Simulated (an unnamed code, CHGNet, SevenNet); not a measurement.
Rutile NbO2 (high-temperature phase), volume per atom

Reference value: 11.87 Å³/atom (measured, temperature not stated, not corrected to a static lattice, from a published cell, temperature and pressure not stated; as tabulated in Hiroi (2015), arXiv:1503.02262).

```csv
level (code),value (Å³/atom),difference (%)
CHGNet 0.3.0 (CHGNet),12.25,+3.2
SevenNet-0 (SevenNet),12.22,+2.9
SevenNet-l3i5 (SevenNet),12.23,+3.0
LDA (unnamed code),11.43,-3.7
PBEsol (unnamed code),11.66,-1.8
```

The reference's temperature isn't stated, so close values are not ranked against it.

The reference has no zero-point or thermal correction, while the calculations are for a static lattice, so the differences are not the levels' errors alone. This phase is stable only far above room temperature, so thermal expansion of the measured cell can be as large as some of the differences; a static lattice is as a rule smaller.  LDA, PBEsol: the run has no spin polarisation, so it can have missed a magnetic state. All levels: symmetry holds this phase in the static calculation, where it need not be a minimum. The unnamed code's density-functional and Hartree–Fock values are scalar-relativistic unless marked +SOC, with PAW data made under PBE.

Machine-learned potentials (CHGNet 0.3.0, SevenNet-0, SevenNet-l3i5) are trained on DFT data, which may include these solids.

Differences are worked out from the printed values.

The unnamed code is an electronic-structure program.
